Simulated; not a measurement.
## KF: response to strain

Consider KF in the rock salt structure (space group Fm-3m, No. 225).

```
CELL_PARAMETERS angstrom
      0.00000     2.65339     2.65339
      2.65339     0.00000     2.65339
      2.65339     2.65339     0.00000
ATOMIC_POSITIONS crystal
  K  0.00000 0.00000 0.00000
  F  0.50000 0.50000 0.50000
```

Cartesian axes are those of the cell as printed.

Strains are applied to the cell and any free atomic positions relax; under biaxial strain the out-of-plane vector relaxes too.

Calculations: PBEsol (PAW, spin-orbit coupling left out).

Candidates:
(a) biaxial strain −2.50 %, plane normal [001], relaxed out of plane
(b) biaxial strain −1.00 %, plane normal [001], relaxed out of plane
(c) biaxial strain +3.00 %, plane normal [001], relaxed out of plane
(d) biaxial strain −2.00 %, plane normal [001], relaxed out of plane

Q: Order them by out-of-plane strain, highest first.

A: (a) biaxial strain −2.50 %, plane normal [001], relaxed out of plane (+1.13 %), (d) biaxial strain −2.00 %, plane normal [001], relaxed out of plane (+0.89 %), (b) biaxial strain −1.00 %, plane normal [001], relaxed out of plane (+0.43 %), (c) biaxial strain +3.00 %, plane normal [001], relaxed out of plane (-1.21 %)

No phonon test of stability was made.
